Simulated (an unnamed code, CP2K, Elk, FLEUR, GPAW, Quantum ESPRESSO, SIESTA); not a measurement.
**One structure in several programs: LiF (Fm-3m, 2 atoms in the cell)**

Self-consistent single point.

```
LiF
1.0
    0.00000     2.01803     2.01803
    2.01803     0.00000     2.01803
    2.01803     2.01803     0.00000
Li F
1 1
Direct
  0.00000   0.00000   0.00000
  0.50000   0.50000   0.50000
```

All programs got the same cell, k-point mesh and kind of occupations (some realise fixed ones as a very narrow smearing) (in the unnamed code's words: kpoints.mp_grid.grid = 9 9 9; scf.occupations.method = fixed); potentials, basis and cutoffs are each program's usual ones.

```json
[
 {"code": "SIESTA", "model": "GGA PBE, numerical atomic orbitals TZP, PseudoDojo PBE standard norm-conserving potentials (rewritten from UPF to PSML)", "gap on the mesh (eV)": "8.986", "k-points": "365", "cutoff": "grid 400 Ry"},
 {"code": "FLEUR", "model": "PBE, all-electron FLAPW (FLEUR), scalar-relativistic valence", "gap on the mesh (eV)": "9.330", "k-points": "35", "cutoff": "Kmax 4.5 1/bohr"},
 {"code": "Quantum ESPRESSO", "model": "PBE, SSSP 1.1.2 efficiency (PBE) pseudopotentials", "gap on the mesh (eV)": "9.012", "k-points": "35", "cutoff": "40 Ry"},
 {"code": "unnamed code", "model": "PBE, default PAW files", "gap on the mesh (eV)": "9.042", "k-points": "35", "cutoff": "420 eV"},
 {"code": "CP2K", "model": "PBE, GPW, DZVP-MOLOPT-SR-GTH basis, GTH-PBE potentials (GTH_POTENTIALS)", "gap on the mesh (eV)": "9.002", "k-points": "365", "cutoff": "grid 550 Ry"},
 {"code": "Elk", "model": "PBE, all-electron FP-LAPW, Elk's shipped species files, default APW+lo basis", "gap on the mesh (eV)": "9.012", "k-points": "35", "cutoff": "rgkmax 7"},
 {"code": "GPAW", "model": "PBE, GPAW PAW datasets PBE (gpaw-data 1.0.1)", "gap on the mesh (eV)": "9.021", "k-points": "35", "cutoff": "950 eV"}
]
```

Gaps are read on the mesh.

The spread over the programs that give each value: gap on the mesh within 0.344 eV.

The starting cell comes from a database of computed structures (which also holds hypothetical and non-ambient phases and stackings), without a prior relaxation at this level. Its lattice was rescaled by a random factor within 2.5 % of one.

Question: Why do the programs differ, and what cannot be compared?

Answer: Differences of this kind can come from the potentials, where these differ, and from what each basis and cutoff leave unconverged. The valence holds different numbers of electrons (SIESTA 10, FLEUR 8, Quantum ESPRESSO 10, the unnamed code 10, CP2K 10, GPAW 8). The zero of total energies and Fermi levels follows the potentials and each program's conventions, so they are not compared here. SIESTA and CP2K use small atom-centred bases, whose incompleteness enters pressures, forces and empty levels differently from a plane-wave cutoff. FLEUR and Elk treat all electrons, but the usual bases taken here (sphere radii, linearisation, local orbitals, empty states) were not tested for convergence, so the values are no reference for the others. The programs reduce the same mesh by symmetry to different extents, which changes the work and not the result. In the gap, FLEUR (by 0.309) lies more than 0.12 eV from the median of the plane-wave programs. Its run kept the Li 1s electrons in the core and warned that more than 0.01 electrons were lost from a core, so its gap should not be taken as the all-electron PBE value.

Left out of this page: ABINIT (with a known weakness of the program).

Keys are those of the unnamed code.
